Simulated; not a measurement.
System: RhCl3 (C2/m, No. 12). Method: r²SCAN (PAW).

Run with plane-wave cutoff 500 eV, 8×8×8 k mesh, Fermi–Dirac smearing 0.05 eV, no spin polarisation, scalar-relativistic PAW data made under PBE.

Cell (relaxed at this level):

```xyz
8
Lattice="3.0031 -5.2016 0.0158 3.0031 5.2016 0.0158 -1.9308 0.0000 5.9251" Properties=species:S:1:pos:R:3 pbc="T T T"
Rh     3.0031     3.4679     0.0158
Rh     3.0031    -3.4679     0.0158
Cl     4.0513    -1.8284     1.3327
Cl     0.0241     1.8284     4.6239
Cl     0.0241    -1.8284     4.6239
Cl     4.0513     1.8284     1.3327
Cl     3.1932     0.0000     4.6360
Cl     0.8822     0.0000     1.3207
```

Task: What does this level give for the band gap?

Result: 
band gap: 1.84 eV (on the SCF k mesh)

Note: the cell comes from a level without a dispersion term, which matters for the spacing of layers, chains or molecules; the volume lies 6 % above that of the published cell; the cell has widely spaced layers and the level no dispersion term, so their spacing and the moduli can rest on weak binding.

Spin–orbit coupling is not included.
